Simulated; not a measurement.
BeBr₂ (Ibam, No. 72)

Calculation: PBE0 (plane waves, PAW).

Run with plane-wave cutoff 500 eV, 6×6×6 k mesh, gaussian smearing 0.02 eV, scalar-relativistic PAW data made under PBE.

Cell: relaxed with r²SCAN: a = 5.7755 Å, b = 10.7249 Å, c = 5.5594 Å, α = β = γ = 90.00°.

```
Property                        Value
--------  ---------------------------
band gap  7.24 eV (on the SCF k mesh)
```

Note: cell and atoms aren't relaxed at this level (largest force component 0.12 eV/Å); the cell has widely spaced layers and the level no dispersion term, so their spacing and the moduli can rest on weak binding.

Spin–orbit coupling is not included.

Computing time: about 27 core-minutes (a rough figure).
